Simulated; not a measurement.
Run on MnO (R3m, 4 atoms in the cell): relaxation of the atoms.

Level of theory: PBE+U (plane waves, PAW).

The change in words: one atom moved by 0.15 angstrom; relax: default → atoms; relax.f_tol: default → 0.1 eV/Å. Reference geometry:
```
MnO
1.0
    4.41780     2.20890     2.20890
    2.20890     4.41780     2.20890
    2.20890     2.20890     4.41780
Mn O
2 2
Direct
  0.00000   0.00000   0.00000
  0.50000   0.50000   0.50000
  0.25000   0.25000   0.25000
  0.75000   0.75000   0.75000
```
Moments meant for the start (each program seeds them in its own way; μB, in the order of the atoms Mn Mn O O): 5.0 -5.0 0.0 0.0.

Reference input (self-consistent single point, DFT, PBE+U, plane waves, default PAW files): basis.ecutwfc = 420 eV; kpoints.mp_grid.grid = 9 9 9; hamiltonian.xc = pbe; hamiltonian.pseudopotentials = {kind: paw} (the program's default PAW files); hamiltonian.hubbard.sites = [{species: Mn, l: d, u_eff: 3.9}] eV; magnetization.spin_polarized = true; scf.occupations.method = fermi_dirac; scf.occupations.width = 0.01 eV. This run's input differs from it in these lines:

```diff
@@ -7,3 +7,3 @@
   atoms:
-    - { symbol: Mn, position: [0.000000, 0.000000, 0.000000], spin: 5.0 }
+    - { symbol: Mn, position: [0.009802, 0.009802, 0.009802], spin: 5.0 }
     - { symbol: Mn, position: [0.500000, 0.500000, 0.500000], spin: -5.0 }
@@ -23,2 +23,4 @@
   occupations: { method: fermi_dirac, width: 0.01 }
+relax:
+  f_tol: 0.1
 output:
```

The program printed (abridged):

```
   [... SCF lines of the steps left out ...]
relax step   1: F+E_penalty+E_count = -8931.04841386 eV  Δ(F+E_penalty+E_count) = +0.000e0 eV  max|allowed force component| = 9.818e-1 eV/Å  Δτ_max = 0.0000 Å  (10 SCF iters, dr2 threshold 1.00e-4 eV, accepted)
relax step   2: F+E_penalty+E_count = -8931.15782758 eV  Δ(F+E_penalty+E_count) = -1.094e-1 eV  max|allowed force component| = 2.877e-1 eV/Å  Δτ_max = 0.0701 Å  (7 SCF iters, dr2 threshold 6.02e-5 eV, accepted)
relax step   3: F+E_penalty+E_count = -8931.17656546 eV  Δ(F+E_penalty+E_count) = -1.874e-2 eV  max|allowed force component| = 3.507e-3 eV/Å  Δτ_max = 0.0425 Å  (8 SCF iters, accepted)
the relaxation is at rest under the 6 symmetry operations that the run kept from its start: a minimum is not shown …
Magnetization: 0.0000 μB (21.0000 up, 21.0000 down)
Absolute magnetization: 9.4318 μB (∫|ρ↑−ρ↓|, with the PAW one-centre terms)
Spin contamination: 4.9236 ħ² per cell (⟨S²⟩ above its minimum at these occupations)
Per-site moments (μB) at R_I (Å): [(4.216064881155657, 0.9111482574982831), (-4.215736963161587, 0.9109898776467511), (-0.00013029212958870308, 0.9109898776467511), (0.00010176462541958627, 0.9111482574982831)]
Free energy (F): -8931.176565 eV
Internal energy: -8931.176565 eV  (E = F + TS)
E sigma→0 (E₀):  -8931.176565 eV
Fermi energy:    13.093881 eV
   [... lines left out ...]
Crystal: 4 atoms, lattice volume = 43.111 Å³
preconditioner: auto → none
spin-set hold released at iteration 4 (site moments contracting)
Absolute magnetization: 9.4318 μB (∫|ρ↑−ρ↓|, with the PAW one-centre terms)
Free energy (F): -8931.176565 eV
Fermi energy:    13.093881 eV
   [... lines left out ...]
  atoms:
    - { symbol: Mn, position: [0.0024497305563992316, 0.002449730556399237, 0.0024497305563992346] }
    - { symbol: Mn, position: [0.5024793104896285, 0.5024793104896285, 0.5024793104896286] }
    - { symbol: O, position: [0.2524295370585283, 0.2524295370585283, 0.2524295370585282] }
    - { symbol: O, position: [0.7524434218954439, 0.7524434218954439, 0.7524434218954439] }
```

The run converged. 

Summary of the result:
* **Free energy E − TS (on the zero of these files)**: -8931.1766 eV
* **Top of the valence band (on the code's own zero)**: 12.16 eV
* **Gap on the k-point mesh**: 1.85 eV
* **Pressure**: 9.98 GPa
* **Largest force (vector length)**: 0.006 eV/Å
* **Size of the cell's spin moment**: 0.00 μB
* **Hubbard energy**: 1.187 eV
* **Relaxation steps**: 3 (and one more self-consistent solve at the final geometry)

The starting cell has typed, rounded lattice constants, without a prior relaxation at this level. Its lattice was rescaled by up to half a per cent. For this run, on top of that: one atom moved by 0.15 angstrom. The magnetic order is the one reached from the typed start; others were not searched systematically. With U or open f shells several self-consistent states can exist. The relaxation keeps the symmetry of its start, so its end need not be a minimum. The program's pressure includes its estimate of the finite-basis (Pulay) stress. Without the estimate this run gives 9.35 GPa.

These are the values that this program gave, and no reference: magnets with a U can end in a higher state.

Cost on one core of a shared machine: roughly 60 s.

Keys are those of the program.
